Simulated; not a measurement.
Output of an unnamed-code run (abridged):

```
Pseudopotentials: kind: paw
Pseudopotential: Mg, paw, valence charge 10
Pseudopotential: B, paw, valence charge 3
Crystal: 6 atoms, lattice volume = 220.208 Å³
Basis set: ecut = 420 eV, 4301 PW (Γ), exchange–correlation on 48×48×288 points (8 copies of the dense FFT grid, shifted against one another)
Bands: 22, of which v1, the nominal top of the filled ones, is band 16 counted from 1 (15 counted from 0)
Symmetry: 1 space group operations
Space group: P1 (ITA 1), of the structure as read, at distance tolerance 6.0e-5 Å
k-points: 22 of 42 (time reversal used)
Initial density: superposition of atomic densities (neutral atoms: chi_scale 0, normalization atom), corrected by the library's trained network
Initial wavefunctions: pseudopotential atomic-orbital guess
Eigensolver: davidson
Functional: x = pbe(κ = 0.804, μ = 0.2195149727645171), c = pbe(β = 0.06672455060314922)
SCF iter   1: F=—  HF=-4467.668059 eV  |F-HF|=—  |Δ(HF+E_count)|=         —  Δρ=4.80e-3  dr2=1.69e-1  ethr=1.77e-3  ⟨swp⟩=8.2  Hψ=2840  notcnv=0
all-band conjugate gradients solve this SCF's bands
preconditioner: auto → LDOS
SCF iter   2: F=—  HF=-4467.659179 eV  |F-HF|=—  |Δ(HF+E_count)|=   8.88e-3  S|Δr|=    0.00e0  Δρ=1.74e-3  dr2=7.51e-3  ethr=5.29e-4  ⟨swp⟩=2.2  Hψ=802  notcnv=0  defer=26
SCF iter   3: F=—  HF=-4467.660180 eV  |F-HF|=—  |Δ(HF+E_count)|=   1.00e-3  S|Δr|=    0.00e0  Δρ=5.99e-4  dr2=2.18e-3  ethr=2.35e-5  ⟨swp⟩=2.0  Hψ=684  notcnv=0  defer=26
SCF iter   4: F=—  HF=-4467.660058 eV  |F-HF|=—  |Δ(HF+E_count)|=   1.22e-4  S|Δr|=    0.00e0  Δρ=2.67e-4  dr2=7.78e-4  ethr=6.82e-6  ⟨swp⟩=2.0  Hψ=614  notcnv=0  defer=26
SCF iter   5: F=—  HF=-4467.660019 eV  |F-HF|=—  |Δ(HF+E_count)|=   3.97e-5  S|Δr|=    0.00e0  Δρ=1.27e-4  dr2=1.13e-4  ethr=2.43e-6  ⟨swp⟩=1.5  Hψ=478  notcnv=0  defer=26
SCF iter   6: F=—  HF=-4467.660015 eV  |F-HF|=—  |Δ(HF+E_count)|=   3.29e-6  S|Δr|=    0.00e0  Δρ=4.66e-5  dr2=9.97e-6  ethr=3.55e-7  ⟨swp⟩=2.0  Hψ=563  notcnv=0  defer=26
SCF iter   7: F=—  HF=-4467.660074 eV  |F-HF|=—  |Δ(HF+E_count)|=   5.91e-5  S|Δr|=    0.00e0  Δρ=2.00e-5  dr2=2.98e-6  ethr=3.11e-8  ⟨swp⟩=2.1  Hψ=598  notcnv=0  defer=26
SCF iter   8: F=—  HF=-4467.660075 eV  |F-HF|=—  |Δ(HF+E_count)|=   3.62e-7  S|Δr|=    0.00e0  Δρ=6.35e-6  dr2=1.89e-7  ethr=9.32e-9  ⟨swp⟩=1.4  Hψ=478  notcnv=0  defer=26
SCF iter   9: F=-4467.660075 eV  HF=-4467.660075 eV  |F-HF|=3.60e-8  |Δ(HF+E_count)|=   1.62e-7  S|Δr|=    0.00e0  Δρ=1.82e-6  dr2=1.14e-8  ethr=3.13e-10  ⟨swp⟩=12.8  Hψ=2340  notcnv=0
SCF 1 converged in 9 iterations: F = -4467.660075 eV  dr2 = 1.14e-8
SCF converged after 9 iterations
Stability not checked (fill_not_monotonic)
Free energy (F): -4467.660075 eV
Harris-Foulkes:  -4467.660075 eV  (|F-HF|=3.60e-8)
Internal energy: -4467.663071 eV  (E = F + TS)
E sigma→0 (E₀):  -4467.661074 eV
Entropy (-TS):   0.002996 eV (0.499 meV/atom)
Fermi energy:    -0.230025 eV
Step filling:    the computed levels leave a gap of 0.0538 eV = 0.5 smearing widths
--- Per-component energies (eV) ---
  E_band       = -888.183483
  E_kinetic    = 332.915878
  E_local      = -19090.347506  (includes V_loc(G=0)·N_el)
  E_nonlocal   = 238.826373
  E_hartree    = 8958.270165
  E_xc         = -181.764954
  E_vxc        = -221.085267  (∫ρ·V_xc dr)
  E_paw        = -898.173546  (= ΣΔE_a)
  E_vpaw       = -65.041577  (= ΣTr[D̂ρ^β])
  E_aug_tail   = -0.000016  (compensation charges beyond the density's cutoff)
  E_ewald      = 6172.610534
  E_smearing   = 0.002996  (= −TS)
  E_closure    = 0.000000  (closes the sum)
  Σ components = -4467.660075   (vs F -4467.660075, Δ=0.00e0)
--- Forces (eV/Å), atoms counted from 1 ---
  atom   1  Mg     0.19660842    -0.24611712    -0.93643804
  atom   2  Mg    -0.17695710    -0.12248097    -0.07802804
  atom   3  B     -0.07702421     0.98674503    -3.69767118
  atom   4  B     -0.29651901    -0.63114526     4.24352486
  atom   5  B      0.75192614     0.50210118    -0.53533366
  atom   6  B     -0.39803218    -0.48908570     1.00391180
  max |Σ_I F_I| component: 3.43e-5 eV/Å
--- Stress (GPa, compression-positive) ---
       -1.856177      -0.062546       0.820949
       -0.062546       0.045343       0.286444
        0.820949       0.286443      -3.500654
  P = ⅓ Tr σ = -1.7705 GPa (-17.705 kbar)
  The stress holds the Pulay correction. Without it, at fixed plane waves, as pw.x and ABINIT print it: P = -1.8131 GPa
--- Band table (eV; the first three rows and the last of 22) ---
  k-point 0: bands = ["-76.0158", "-75.2949", "-42.8262", "-42.7450", "-42.7224", "-42.0519", "-42.0502", "-42.0380", "-12.0602", "-9.5966", "-6.0769", "-2.7435", "-2.5358", "-1.8629", "-0.3769", "-0.3176", "-0.0341", "1.6201", "2.3231", "3.3675", [...]
  k-point 1: bands = ["-76.0157", "-75.2949", "-42.8261", "-42.7465", "-42.7223", "-42.0518", "-42.0502", "-42.0396", "-11.8408", "-9.4068", "-5.8929", "-3.9786", "-2.5106", "-1.7957", "-1.4991", "-0.2488", "0.1168", "1.8156", "2.6257", "3.6967", [...]
  k-point 2: bands = ["-76.0156", "-75.2948", "-42.8258", "-42.7494", "-42.7221", "-42.0515", "-42.0507", "-42.0424", "-11.2900", "-8.9391", "-5.9774", "-5.3635", "-3.3395", "-1.7924", "-1.6264", "-0.1078", "0.1658", "1.1163", "2.2249", "4.0172", [...]
  k-point 21: bands = ["-76.0140", "-75.2931", "-42.8236", "-42.7479", "-42.7439", "-42.0796", "-42.0476", "-42.0365", "-9.5640", "-7.7494", "-7.1888", "-5.5833", "-3.7298", "-2.0591", "-1.5757", "-0.1950", "0.2964", "1.2812", "1.9958", "2.9693", [...]
```

The structure:

```xyz
6
Lattice="3.0628 0.0000 0.0000 0.0000 3.5209 0.0000 0.0000 0.0000 20.4207" Properties=species:S:1:pos:R:3 pbc="T T T"
Mg     1.7585     0.0147     9.8443
Mg     0.2499     0.0382    12.4448
B      0.3048     1.6595     8.8852
B      1.8683     1.7971     7.9531
B      1.7103     1.7347    11.5205
B      0.2336     1.7976    10.6143
```

Q: Reconstruct the input of this run.

A: Other spellings and defaults could give the same log, and not every line can be read from it. The input that was run (DFT, PBE, plane waves, default PAW files):

Unnamed-code input:
```yaml
# MgB2
crystal:
  lattice:
    - [3.062760, 0.000000, 0.000000]
    - [0.000000, 3.520870, 0.000000]
    - [0.000000, 0.000000, 20.420700]
  atoms:
    - { symbol: Mg, position: [0.574168, 0.004171, 0.482074] }
    - { symbol: Mg, position: [0.081608, 0.010857, 0.609423] }
    - { symbol: B, position: [0.099511, 0.471332, 0.435106] }
    - { symbol: B, position: [0.610009, 0.510401, 0.389461] }
    - { symbol: B, position: [0.558417, 0.492677, 0.564156] }
    - { symbol: B, position: [0.076285, 0.510561, 0.519779] }
basis:
  ecutwfc: 420.0
kpoints:
  mp_grid: { grid: [7, 6, 1] }
hamiltonian:
  xc: pbe
  pseudopotentials: { kind: paw }
scf:
  occupations: { method: cold, width: 0.1 }
output:
  forces: true
  eigenvalues: true
  stress: true
```

The starting cell comes from a database of computed structures (which also holds hypothetical and non-ambient phases and stackings), without a prior relaxation at this level. The slab is cut from that crystal, and its faces are unrelaxed. Its atoms were displaced at random. Spin polarisation is off, though cut faces can carry moments; the slab shows no gap. The two faces of this cut differ, and no dipole correction was used. Forces in this geometry exceed 1 eV/Å.

The unnamed code is a first-principles code.
